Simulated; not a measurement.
GeTe under a change: pressure 50 GPa

Base system: GeTe (space group R3m, No. 160; a = 4.187 Å, c = 11.060 Å (hexagonal axes); layered).

Perturbation: cell and atoms relaxed at a pressure of 50 GPa.

Level of theory: r2SCAN (PAW; 500 eV plane waves; no spin-orbit coupling). Settings: 10×10×10 k-points, 0.05 eV Fermi–Dirac smearing.

The volume per atom drops by 10.32 Å³, from 27.99 Å³ to 17.67 Å³ and the density increases by 3.47 g/cm³, from 5.94 g/cm³ to 9.41 g/cm³. The shortest interatomic distance drops by 0.210 Å, from 2.815 Å to 2.605 Å and the enthalpy H = E + PV relative to the base's energy comes out as +6.51 eV/atom. The band gap becomes zero (base: 0.64 eV) (an upper bound: an edge found on the path is not a true extremum; the base alone).

Final structure:

```xyz
2
Lattice="1.8418 1.0634 3.0076 -1.8418 1.0634 3.0076 0.0000 -2.1267 3.0076" Properties=species:S:1:pos:R:3 pbc="T T T"
Ge     0.0000     0.0000     2.2557
Te     0.0000     0.0000     6.7672
```

A case with no gap was solved on a k-mesh chosen for an insulator, which is coarse for it. With Te present, leaving out spin-orbit coupling can change the band edges. Load acts through the strain it causes; cell and atoms are relaxed under it. Stability against distortions was not tested. Competing high-pressure phases were not computed. The final runs are not spin-polarised. Along this pressure series the structure jumps between pressure 7 GPa and pressure 15 GPa; cells beyond that are another form of it. No dispersion term is included, though the crystal is made of layers, chains or molecules, so its spacings can come out too wide.
